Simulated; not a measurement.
Consider the following.

Host crystal: monolayer 1H MoS2, with a band gap (PBE, scalar-relativistic without spin-orbit coupling).

End structure of NH3 on monolayer 1H MoS2, one in a 3x3 cell, started at the site 'top S':

```xyz
31
Lattice="9.5540 0.0000 0.0000 -4.7770 8.2740 0.0000 0.0000 0.0000 22.5000" Properties=species:S:1:pos:R:3 pbc="T T T"
Mo     0.0014     1.8378    11.2493
Mo    -1.5923     4.5967    11.2490
Mo    -3.1847     7.3564    11.2490
Mo     3.1832     1.8379    11.2493
Mo     1.5923     4.5967    11.2500
Mo     0.0001     7.3546    11.2499
Mo     6.3693     1.8387    11.2491
Mo     4.7769     4.5967    11.2490
Mo     3.1845     7.3547    11.2499
S      1.5923     0.9193    12.8133
S     -0.0001     3.6766    12.8125
S     -1.5930     6.4357    12.8121
S      4.7764     0.9197    12.8123
S      3.1847     3.6766    12.8125
S      1.5923     6.4353    12.8129
S      7.9622     0.9197    12.8123
S      6.3693     3.6775    12.8116
S      4.7776     6.4357    12.8121
S      1.5923     0.9195     9.6842
S      0.0003     3.6773     9.6869
S     -1.5921     6.4356     9.6866
S      4.7768     0.9191     9.6867
S      3.1843     3.6773     9.6869
S      1.5923     6.4353     9.6870
S      7.9617     0.9192     9.6867
S      6.3693     3.6773     9.6862
S      4.7767     6.4356     9.6866
N      1.5903     0.9542    16.6631
H      2.5357     0.9832    17.0491
H      1.0753     1.7177    17.1054
H      1.1678     0.0878    17.0016
```

Model: 31-atom slab, 2x2x1 mesh, Fermi-Dirac 0.01 eV, dipole correction, single point; no symmetry held, on the structure that PBE left; no spin, no spin-orbit, no U, no dispersion correction. At the end no host atom lies within bonding distance. In PBE it is, or lies within 0.03 eV of, the lowest of the starts that converged; the order may differ at this level.

A negative adsorption energy means that the adsorbate is more stable on the surface than in its reference.

Q: Give the adsorption energy against NH3(g) at the same level at the level the program with r2SCAN, at the PBE geometry.

A: -0.011 eV

Q: What change of the step from the bottom to the top vacuum level, against the clean slab does r2SCAN, at the PBE geometry give?

A: -0.73 eV
